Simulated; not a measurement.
Starting structure for a 2x2 cell of the unreconstructed (001) (indexed on the two-atom tetragonal cell) surface of TiAl (top plane Ti), relaxed from a rattled start.

```yaml
crystal:
  lattice:
    - [5.65099, 0.00000, 0.00000]
    - [0.00000, 5.65099, 0.00000]
    - [0.00000, 0.00000, 27.50000]
  atoms:
    - { symbol: Ti, position: [0.25000, 0.25000, 0.35546] }
    - { symbol: Ti, position: [0.25000, 0.75000, 0.35546] }
    - { symbol: Ti, position: [0.75000, 0.25000, 0.35546] }
    - { symbol: Ti, position: [0.75000, 0.75000, 0.35546] }
    - { symbol: Al, position: [0.00000, 0.00000, 0.42592] }
    - { symbol: Al, position: [0.00000, 0.50000, 0.42592] }
    - { symbol: Al, position: [0.50000, 0.00000, 0.42592] }
    - { symbol: Al, position: [0.50000, 0.50000, 0.42592] }
    - { symbol: Ti, position: [0.22601, 0.23329, 0.49968] }
    - { symbol: Ti, position: [0.24626, 0.75189, 0.50040] }
    - { symbol: Ti, position: [0.76874, 0.24016, 0.49931] }
    - { symbol: Ti, position: [0.76807, 0.75572, 0.50121] }
    - { symbol: Al, position: [0.99545, 0.98542, 0.57438] }
    - { symbol: Al, position: [0.00096, 0.48914, 0.57284] }
    - { symbol: Al, position: [0.49936, 0.99164, 0.57390] }
    - { symbol: Al, position: [0.50084, 0.50031, 0.57316] }
    - { symbol: Ti, position: [0.25525, 0.25789, 0.64512] }
    - { symbol: Ti, position: [0.24276, 0.75647, 0.64363] }
    - { symbol: Ti, position: [0.75778, 0.24052, 0.64620] }
    - { symbol: Ti, position: [0.74982, 0.73895, 0.64397] }
```

Method: PBE (plane waves to 420 eV, PAW).

Set-up: 20 atoms, 8.0 Å thick at the start (thin: gaps and levels are the slab's own); mesh 5x5x1; 0.1 eV smearing; dipole correction on; 8 atoms held, the rest relaxed; no symmetry held; no spin, no spin-orbit, no U.

Task: Relax this start: what structure results, and what is the energy change?

Result: the energy falls by 0.38 eV. Largest moves (Å, atoms counted from 1):

```csv
atom,Δx,Δy,Δz
Ti9,0.14,0.09,0.01
Ti11,-0.11,0.05,0.02
Ti12,-0.10,-0.03,-0.03
Al13,0.02,0.08,0.00
Ti19,-0.04,0.05,-0.04
Al14,-0.01,0.06,0.04
Ti18,0.04,-0.04,0.03
Ti20,0.00,0.06,0.02
Ti17,-0.03,-0.05,-0.01
Al15,0.00,0.04,0.01
Al16,-0.01,0.00,0.03
Ti10,0.02,-0.01,-0.01
```

Path of the relaxation:

```
step  E − E_final (eV)  largest force component (eV/Å)
----  ----------------  ------------------------------
1                0.379                           1.652
2                0.038                           0.374
3                0.000                           0.014
4                0.000                           0.014
```
